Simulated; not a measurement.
An input (PBE, no spin-orbit coupling):

Input:
```yaml
crystal:
  lattice:
    - [4.1307661294, 0, 0]
    - [2.0653830647, 3.5773484052, 0]
    - [2.0653830647, -1.1924494684, 3.5024778221]
  atoms:
    - { symbol: Hg, position: [0, 0, 0] }
    - { symbol: S, position: [0.5, 0.25, 0.75] }
basis: { ecutwfc: 420, ecutrho_ratio: 4, xc_grid: 2, fft_grid_basis: typed }
kpoints: { mp_grid: { grid: [10, 10, 10] } }
hamiltonian:
  xc: pbe
  dispersion: none
  pseudopotentials: { kind: paw }
scf: { occupations: { method: fermi_dirac, width: 0.05 } }
relax: { f_tol: 0.005, max_steps: 50, cell: { stress_tol: 0.01, fix: [a, b, gamma] } }
output: { forces: true, stress: true }
checkpoint: { write: state.ck, write_every: 1000 }
```

Task: Which symmetry and how many k-points will the program report, and about how many plane waves at Γ?

Result: Space group R3m (ITA 160) with 6 operations, k-points 116 of 1000, and 995 plane waves at Γ.

Task: And the final pressure?

Result: 1.45 GPa (compression positive).

A case with no gap was solved on a k-mesh chosen for an insulator, which is coarse for it. The cells carry an imposed strain or load. Whether these cells are dynamically stable was not tested. All final runs are without spin polarisation. The cell was made from HgS in the zinc blende structure (space group F-43m, No. 216) by this change: biaxial strain −2.50 %, plane normal [111], relaxed out of plane.
